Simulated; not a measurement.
Defect migration in rock-salt ZrN: interstitial Cu, neutral cell. All values below come from PBE, PAW (plane waves to 420 eV).

64-site cell at the relaxed PBE lattice, a 3×3×3 k-point mesh shifted by half a step, smearing 0.10 eV, spin-restricted, no finite-size correction. Static, classical nuclei. Sites that were not tried may lie lower.

Barriers: single points on a 4×4×4 k-point mesh shifted by half a step at the bands' geometries (they differ from the bands' own by up to 0.07 eV, and are uncertain by about as much).

The step: several atoms move together, Cu the farthest; the atom moves 2.30 Å along (0.00, 0.50, 0.00) of the unit cell; the moving atom starts with neighbours 4 N at 2.02; 4 Zr at 2.33 Å and ends with 4 N at 2.02; 4 Zr at 2.33 Å.

Predict the migration barrier of this step from PBE, PAW.

0.90 eV, the same both ways. At the saddle the moving atom has neighbours 2 N at 1.80; 2 Zr at 2.19 Å. The saddle point's order was not checked, and it lies on a symmetry element of the cell, where a band can be held.
